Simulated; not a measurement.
# Cost against accuracy: basis.ecutwfc for a (101) slab of WC (cut from a parent of space group no. 187; 8 atoms in the cell)

Cell: a = 2.9166 Å, b = 4.0705 Å, c = 15.9761 Å, α = 90.00°, β = 90.00°, γ = 110.99°.

Computed with PBE, PAW files (plane waves).

Base settings: basis.ecutwfc = 420 eV; kpoints.mp_grid.grid = 10 7 1; hamiltonian.xc = pbe; hamiltonian.pseudopotentials = {kind: paw} (the program's default PAW files); scf.occupations.method = fermi_dirac; scf.occupations.width = 0.136 eV.

Misses are taken against the tightest run, 840 eV, which need not be fully converged itself. The energy is the free energy per atom.

The count of work is k-points × plane waves × bands × iterations; it is no time, and leaves out set-up, grids and terms that scale otherwise. Core times come from one kind of shared machine and are given to one figure; runs under 30 s give none.

The starting cell comes from a database of computed structures (which also holds hypothetical and non-ambient phases and stackings), without a prior relaxation at this level. The slab is cut from that crystal, and its faces are unrelaxed. Its atoms were displaced at random. Spin polarisation is off. In the base run, forces exceed 1 eV/Å.

The runs (basis.ecutwfc): 170 eV | 210 eV | 250 eV | 295 eV | 335 eV | 380 eV | 420 eV | 485 eV | 545 eV | 630 eV | 735 eV | 840 eV.

Question: Which is the coarsest setting among those run that, with all tighter ones, holds the energy within 5 meV/atom of the reference, and what does it save?

Answer: 420 eV, off by 1.8 meV/atom; it needs 0.35 of the reference's count of work.

Question: Which is the coarsest setting among those run that, with all tighter ones, holds the energy within 1 meV/atom of the reference, and what does it save?

Answer: 485 eV, off by 0.53 meV/atom; its saving against the reference is no more than about a factor of 2 in time.

Question: What does the step from 380 eV to 735 eV buy?

Answer: It takes the miss in the energy from 5.8 to 0.06 meV/atom, for 2.7 times the count of work and roughly 2 times the time.

```
basis.ecutwfc  energy less reference (meV/atom)  largest difference in the force on any atom (eV/Å)  count of work / reference  core time / reference (rough)
-------------  --------------------------------  --------------------------------------------------  -------------------------  -----------------------------
170 eV                                  4633.10                                               0.813                      0.083                              –
210 eV                                  1309.11                                               0.316                       0.12                              –
250 eV                                   349.70                                               0.062                       0.16                              –
295 eV                                    76.45                                               0.036                       0.21                              –
335 eV                                    21.27                                               0.010                       0.25                              –
380 eV                                     5.82                                               0.004                       0.31                            0.4
420 eV                                     1.79                                               0.002                       0.35                              –
485 eV                                     0.53                                               0.000                       0.45                            0.5
545 eV                                     0.35                                               0.000                       0.53                            0.6
630 eV                                     0.13                                               0.000                       0.65                            0.8
735 eV                                     0.06                                               0.000                       0.82                            0.9
840 eV                                     0.00                                               0.000                        1.0                              1
```

Keys are those of the program.
